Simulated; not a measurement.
System: H vacancy in CsCaH3 (Pm-3m) (charge state +1). All values below come from PBE, PAW (plane waves to 420 eV).

Settings: 40 host sites, the relaxed PBE lattice, a 2×2×2 k-point mesh shifted by half a step, smearing 0.01 eV, spin-restricted, no image-charge correction. Energies are static. Spin-orbit coupling is left out. The charge state is imposed; whether it is stable for some Fermi level was not computed. Forms of the defect that were not tried may lie lower.

Relaxed starting cell (atoms counted from 1):

```
CELL_PARAMETERS angstrom
      9.24238     0.00000     0.00000
      0.00000     9.24238     0.00000
      0.00000     0.00000     9.24238
ATOMIC_POSITIONS crystal
  Cs 0.99141 0.99979 0.99290
  Cs 0.99141 0.99979 0.50904
  Cs 0.99419 0.49977 0.99565
  Cs 0.99415 0.49977 0.50625
  Cs 0.50754 0.99977 0.99287
  Cs 0.50756 0.99976 0.50904
  Cs 0.50480 0.49978 0.99566
  Cs 0.50480 0.49978 0.50627
  Ca 0.24948 0.27076 0.25091
  Ca 0.24950 0.24792 0.75093
  Ca 0.24945 0.72874 0.25100
  Ca 0.24948 0.75168 0.75098
  Ca 0.74945 0.24786 0.25094
  Ca 0.74949 0.25114 0.75096
  Ca 0.74947 0.75162 0.25098
  Ca 0.74950 0.74844 0.75099
  H  0.24960 0.99981 0.75092
  H  0.24950 0.49975 0.25094
  H  0.24945 0.49981 0.75098
  H  0.74953 0.99974 0.25094
  H  0.74948 0.99979 0.75097
  H  0.74943 0.49974 0.25095
  H  0.74958 0.49979 0.75100
  H  0.00539 0.23832 0.25094
  H  0.99962 0.25121 0.75096
  H  0.00538 0.76119 0.25105
  H  0.99961 0.74846 0.75099
  H  0.49354 0.23817 0.25089
  H  0.49937 0.25131 0.75098
  H  0.49354 0.76120 0.25105
  H  0.49937 0.74834 0.75097
  H  0.24945 0.23829 0.00683
  H  0.24950 0.23830 0.49500
  H  0.24944 0.76134 0.00693
  H  0.24944 0.76120 0.49508
  H  0.74944 0.25123 0.00107
  H  0.74941 0.25122 0.50082
  H  0.74949 0.74828 0.00111
  H  0.74951 0.74829 0.50086
```
Cell charge +1.

End state 1 differs by these moves (Å; atoms that move under 0.08 Å are left out):

| atom | element | Δx | Δy | Δz |
|---|---|---|---|---|
| 1 | Cs | 0.08 | 0.05 | 0.03 |
| 2 | Cs | 0.08 | 0.05 | -0.03 |
| 5 | Cs | -0.07 | 0.07 | 0.00 |
| 6 | Cs | -0.07 | 0.07 | 0.00 |
| 7 | Cs | -0.05 | -0.08 | -0.03 |
| 8 | Cs | -0.05 | -0.08 | 0.03 |
| 9 | Ca | 0.02 | -0.20 | 0.00 |
| 11 | Ca | -0.19 | 0.19 | 0.00 |
| 15 | Ca | 0.20 | -0.02 | 0.00 |
| 18 | H | 0.11 | 0.05 | 0.00 |
| 20 | H | -0.10 | -0.06 | 0.00 |
| 22 | H | -0.10 | 0.05 | 0.00 |
| 24 | H | -0.05 | 0.10 | 0.00 |
| 26 | H | -0.05 | -0.11 | 0.00 |
| 28 | H | 0.06 | 0.11 | 0.00 |
| 30 | H | -2.15 | 2.15 | 0.00 |
| 32 | H | -0.01 | 0.11 | -0.05 |
| 33 | H | -0.01 | 0.10 | 0.05 |
| 34 | H | 0.11 | -0.11 | 0.00 |
| 35 | H | 0.11 | -0.11 | 0.00 |
| 38 | H | -0.10 | 0.01 | 0.05 |
| 39 | H | -0.10 | 0.01 | -0.05 |

**Question.** What forward and backward barriers to end state 1 does PBE, PAW give?

**Answer.** forward 0.41 eV, backward 0.41 eV; at the saddle point atom 30 has neighbours Ca at 2.14 Å. The program found a first-order saddle point.
